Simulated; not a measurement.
Consider the surface energy of the W(110) slab, the mean of its two faces. Reaction: 8 W (bcc) → cell A.

Cell A: a slab of W (bcc, Im-3m) cut along (110), 8 atoms, oblique cell of 3.18 × 2.76 Å (7.2 Å²), symmetry Cmme, 15.6 Å thick under 16 Å of vacuum, in-plane vectors held at the crystal's; planes from bottom to top: W × 8; all atoms within 0.5 Å of the crystal's sites, so no reconstruction; spin state with PBE: run without spin, k-point mesh 18×20×1.
```
CELL_PARAMETERS angstrom
      3.18384     0.00000     0.00000
      1.59192     2.25131     0.00000
      0.00000     0.00000    31.75918
ATOMIC_POSITIONS crystal
  W  0.50000 0.00000 0.25413
  W  0.00000 0.00000 0.32249
  W  0.50000 0.00000 0.39369
  W  0.00000 0.00000 0.46451
  W  0.50000 0.00000 0.53549
  W  0.00000 0.00000 0.60631
  W  0.50000 0.00000 0.67751
  W  0.00000 0.00000 0.74587
```

Reference: W (bcc, Im-3m), 1 atom in the cell, a perfect crystal on lattice vectors that match the other cells'; spin state with PBE: run without spin, k-point mesh 18×20×20 on the run's own vectors.

Plane-wave PAW calculations with the program, its PAW set soft_1, cutoff 420 eV, 500 eV for r2SCAN. The structures are at rest with PBE, within the held lattices; other levels are single points on them. Neutral cells; Fermi-Dirac smearing of at most 0.10 eV in the solids, energies taken to zero width. The lattices are those relaxed with PBE, so at other levels the solids can be strained, which adds to the spread. A dispersion term (D3(BJ), or D4 for r2SCAN) was computed beside these levels and is taken off wherever the name lacks it. Nuclei at rest; no vibrational terms. Cells are local rest points, mostly with their start's symmetry. The runs are scalar-relativistic, without spin-orbit coupling. No correction for cell size.

Give the value at the level PBE.

3.27 J/m², for 8 W (bcc) → cell A.

What do the other levels give, and how wide is the spread?


| Method | value (J/m²) | less PBE |
|---|---|---|
| PBE+D3(BJ) | 4.13 | 0.86 |
| r2SCAN+D4 | 3.83 | 0.56 |

The levels span 0.86 J/m², from PBE (3.27) to PBE+D3(BJ) (4.13).
